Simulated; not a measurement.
Registries of TiS2 on TaS2 (TaS2 trigonal-prismatic (1H); TiS2 octahedral (1T); layers strained to one cell); energies are over the lowest registry tried, which need not be among these:

A. antiparallel, shifted by (1/3,2/3); facing S atop S
B. parallel, shifted by (1/3,2/3); facing S over hollows, Ti straight above Ta
C. antiparallel, shifted by (2/3,1/3); facing S over hollows, Ti straight above the S of TaS2

Methods: PBE+D3(BJ) (plane waves to 420 eV, PAW); PBE (plane waves to 420 eV, PAW); r2SCAN (plane waves to 500 eV, PAW). Geometries and values that name no level are of the first. Scalar-relativistic, without spin–orbit coupling; the runs are not spin-polarised. A dipole correction is on.

Question: Order them by energy over the lowest registry, lowest first.

Answer: B (0.0 meV/Å²), C (4.2 meV/Å²), A (10.8 meV/Å²)
